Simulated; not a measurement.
Consider LiNbO3 (space group R3c, No. 161).

```yaml
crystal:
  lattice:
    - [2.59494, 1.49819, 4.67151]
    - [-2.59494, 1.49819, 4.67151]
    - [0.00000, -2.99637, 4.67151]
  atoms:
    - { symbol: Li, position: [0.28074, 0.28074, 0.28074] }
    - { symbol: Li, position: [0.78074, 0.78074, 0.78074] }
    - { symbol: Nb, position: [0.99950, 0.99950, 0.99950] }
    - { symbol: Nb, position: [0.49950, 0.49950, 0.49950] }
    - { symbol: O, position: [0.10960, 0.35709, 0.72016] }
    - { symbol: O, position: [0.72016, 0.10960, 0.35709] }
    - { symbol: O, position: [0.35709, 0.72016, 0.10960] }
    - { symbol: O, position: [0.22016, 0.85709, 0.60960] }
    - { symbol: O, position: [0.85709, 0.60960, 0.22016] }
    - { symbol: O, position: [0.60960, 0.22016, 0.85709] }
```

Cartesian axes are those of the cell as printed.

Method: PBE, without spin-orbit coupling.

Base values:

| Item | Result |
|---|---|
| Gap character | indirect, k = (0.125, 0.125, 0.125) in the run's primitive reciprocal basis → S₀ |

Modification: uniaxial strain ε_zz = +3.00 %, all other strain components held at zero; the atoms relax in the strained cell.

**Question.** What does the calculation give for the valence-band top at Γ, energy relative to the base and gap character after the change?

**Answer.** The valence-band top at Γ (three highest levels, from the VBM) comes out as 0.00, 0.00, -0.51 eV; the energy rises by 6.2 meV/atom; the gap character changes from indirect, k = (0.125, 0.125, 0.125) in the run's primitive reciprocal basis → S₀ to indirect, Γ → S₀. The edges are read on an 8 × 8 × 8 mesh, where S₀ stands for the nearby point (0, 0.375, -0.375). The valence top is very flat around Γ: in the strained cell, the level at (0.1, 0.1, 0.1) lies less than 1 meV below that at Γ, and in the base Γ lies only about 6 meV below the maximum. The move of the maximum is thus a matter of a few meV, and its exact place after the strain isn't resolved.

Stability against distortions was not tested.
